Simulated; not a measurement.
A junction of ZnSe and CdS (zinc blende or diamond type) with the (110) plane, the lattice of CdS, plain interfaces has a valence offset of -0.52 eV and a conduction offset of -0.32 eV (CdS less ZnSe; cell of 7/7 layers).

Plane-wave PAW runs of the program at 420 eV without spin–orbit coupling: superlattices relaxed at PBE give the line-up of the potential, and HSE06 the edges of the strained bulks, on coarser meshes and at the points of PBE's edges. Conduction edges are the lowest valleys, and lattices are PBE's, which mostly lie over measured ones. Materials are held in the type named, stable or not, and perovskites are cubic and untilted by symmetry.

The pair is picked from cases where an offset moves by 0.05 eV or more; larger jumps than 0.2 eV per 1 % of strain, or 0.6 eV, are left out as doubtful line-ups.

How do they change on going to the lattice of ZnSe, all else kept?

The valence offset moves by +0.24 eV to -0.28 eV, and the conduction offset moves by -0.22 eV to -0.54 eV.
